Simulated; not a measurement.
Start from KNbO3 (space group P4mm, No. 99; a = 3.969 Å, c = 4.067 Å).

Modification: a hydrostatic pressure of 5 GPa.

Levels (PAW): PBEsol (420 eV, no spin-orbit coupling); r2SCAN (500 eV, no spin-orbit coupling); HSE06 (420 eV, no spin-orbit coupling).

One geometry, relaxed with PBEsol, under each level:

```tsv
level	band gap	lowest conduction level above the VBM at special points	pressure
PBEsol	1.60 eV	Γ 1.60 eV; Z 1.72 eV; X 2.14 eV; R 4.43 eV	4.99 GPa
r2SCAN	2.05 eV	Γ 2.05 eV; Z 2.17 eV; X 2.56 eV; R 4.82 eV	6.75 GPa
HSE06	2.95 eV	Γ 2.95 eV; Z 3.08 eV; X 3.48 eV	–
```

Single points use the geometry relaxed with PBEsol. Their cutoffs differ, which shifts pressures a little. HSE06 was sampled on its mesh, a few special points and the semilocal edge points, so its gap is an upper bound. Load acts through the strain it causes; cell and atoms are relaxed under it. No phonon test of stability was made. No other phases were tried under pressure. This is not the structure that KNbO3 has at room temperature and ambient pressure.
